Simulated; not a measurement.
# Pressure series in V4GeS8

Start from V₄GeS₈ (space group Imm2, No. 44; ferromagnetic; a cell from a computed database, its experimental status unchecked).

```yaml
crystal:
  lattice:
    - [-3.35148, 3.37696, 4.75806]
    - [3.35148, -3.37696, 4.75806]
    - [3.35148, 3.37696, -4.75806]
  atoms:
    - { symbol: V, position: [0.39350, 0.60177, 0.79173] }
    - { symbol: V, position: [0.81003, 0.60177, 0.20827] }
    - { symbol: V, position: [0.39607, 0.19473, 0.79867] }
    - { symbol: V, position: [0.39607, 0.59740, 0.20133] }
    - { symbol: Ge, position: [0.99639, 0.99639, 0.00000] }
    - { symbol: S, position: [0.62959, 0.36968, 0.74009] }
    - { symbol: S, position: [0.62959, 0.88949, 0.25991] }
    - { symbol: S, position: [0.13620, 0.86248, 0.72628] }
    - { symbol: S, position: [0.13620, 0.40992, 0.27372] }
    - { symbol: S, position: [0.10392, 0.36790, 0.73602] }
    - { symbol: S, position: [0.63189, 0.36790, 0.26398] }
    - { symbol: S, position: [0.58485, 0.86124, 0.72361] }
    - { symbol: S, position: [0.13763, 0.86124, 0.27639] }
```

Cell and atoms are relaxed at each pressure.

Computed with Kohn–Sham DFT with the PBEsol functional, run with PAW and 420 eV plane waves, no spin-orbit coupling.

Notes on the quantities. enthalpy: H = E + PV relative to the base's energy.

```tsv
case	density	largest site moment	enthalpy
base	4.11 g/cm³	0.47 μB	–
pressure 0.3 GPa	4.12 g/cm³	0.46 μB	+0.03 eV/atom
pressure 0.7 GPa	4.14 g/cm³	0.45 μB	+0.07 eV/atom
pressure 1.5 GPa	4.18 g/cm³	0.44 μB	+0.15 eV/atom
pressure 3 GPa	4.24 g/cm³	0.41 μB	+0.31 eV/atom
```

The magnetic state is the one reached from the starting moments; the real material's order can differ, and small cells can't hold many antiferromagnetic ones. Load acts through the strain it causes; cell and atoms are relaxed under it. No phonon test of stability was made.
